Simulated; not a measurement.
**What H interstitial (started 1.63 Å from the nearest host atom), symmetric start does to BN**

The parent structure is a 16-atom supercell of BN in the wurtzite structure (space group P6_3mc, No. 186; a = 2.543 Å, c = 4.207 Å) at its relaxed geometry.

It is then changed as follows: one H atom is added in an open site, starting 1.63 Å from the nearest host atom, atoms relaxed at fixed cell.

All numbers come from r2SCAN, PAW, 500 eV (spin-orbit coupling left out), earlier PAW set. k-mesh 8×8×8 (Γ-centred); smearing 0.01 eV (Fermi–Dirac).

```tsv
quantity	base	changed	shift
largest displacement of a host atom from its site in the perfect cell	–	0.03 Å	–
```

Final structure:

```
B8HN8
1.0
    5.08665     0.00000     0.00000
   -2.54333     4.40517     0.00000
    2.54333     4.40517     4.20685
B N H
8 8 1
Direct
  0.33395   0.16586   0.99795
  0.33395   0.67014   0.99795
  0.84032   0.17365   0.99302
  0.83824   0.67014   0.99795
  0.66859   0.83504   0.49851
  0.66507   0.33173   0.50160
  0.16794   0.83504   0.49851
  0.16794   0.33439   0.49851
  0.70152   0.53223   0.62919
  0.70152   0.04009   0.62919
  0.21122   0.54455   0.62212
  0.20938   0.04009   0.62919
  0.04295   0.21139   0.12016
  0.03879   0.70546   0.12788
  0.54828   0.21139   0.12016
  0.54828   0.71673   0.12016
  0.14711   0.14711   0.35289
```

Cost of the whole job for the changed cell (relaxation, final SCF and bands): very roughly 5 core-minutes.

The magnetic state is the one reached from the starting moments; the real material's order can differ, and small cells can't hold many antiferromagnetic ones. The cell is small, so the values are those of an ordered compound at a high defect concentration; dilute-limit values will differ. The defect started on the symmetric site and kept its symmetry, so it may sit on a saddle. The defect cell is spin-polarised and ends with 1.0 μB.
